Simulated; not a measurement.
# How far PBE and r2SCAN part for Te, pressure 1.5 GPa

Start from Te (space group P3_121, No. 152; a = 4.5209 Å, c = 5.9543 Å; made of chains).

(Cell as relaxed with PBE.)

Levels (PAW): PBE (420 eV, spin-orbit coupling left out); r2SCAN (500 eV, no spin-orbit coupling).

Each level relaxes its own structure.

| base | PBE | r2SCAN |
|---|---|---|
| volume per atom | 35.13 Å³ | 36.44 Å³ |
| lattice parameter a | 4.521 Å | 4.624 Å |
| band gap | 0.23 eV | 0.55 eV |

It is then changed as follows: a hydrostatic pressure of 1.5 GPa.

```
quantity                           PBE   r2SCAN
-----------------------------  -------  -------
shortest interatomic distance  2.908 Å  2.851 Å
c/a ratio                        1.364    1.344
```

PBE's shortest interatomic distance lies 0.057 Å above r2SCAN's (2.0 %); PBE's c/a ratio lies 0.020 above r2SCAN's. Neither level is exact; r2SCAN is the comparison here, not a measurement.

With Te present, leaving out spin-orbit coupling can change the band edges. Load acts through the strain it causes; cell and atoms are relaxed under it. Whether these cells are dynamically stable was not tested. No dispersion term is included, though the crystal is made of layers, chains or molecules, so its spacings can come out too wide. The zero or small gap of Te can change with the level of theory.
